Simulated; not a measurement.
# MoTe2: response to strain

The reference is MoTe$_{2}$ (space group P6_3/mmc, No. 194; a = 3.497 Å, c = 13.696 Å; layered, stacked along the Cartesian z axis). Axes: x lies along a and z along c of the hexagonal cell.

Strains are applied to the cell and any free atomic positions relax.

All numbers come from an electronic-structure code, PBE-D3(BJ), PAW, cutoff 420 eV, without spin-orbit coupling.

Candidates:
(a) uniaxial strain ε_xx = −3.00 %
(b) uniaxial strain ε_xx = −0.60 %
(c) uniaxial strain ε_xx = −1.80 %

Base values:

```
Property   Result
--------  -------
Band gap  0.60 eV
```

Task: Order them by band gap, highest first.

Result: (b) uniaxial strain ε_xx = −0.60 % (0.60 eV), (c) uniaxial strain ε_xx = −1.80 % (0.56 eV), (a) uniaxial strain ε_xx = −3.00 % (0.38 eV)

Spin-orbit coupling, missing from the scalar runs, can matter with Te. No phonon test of stability was made. The program warned that a D3 coordination switch lies within reach, so dispersion energies are less smooth here.
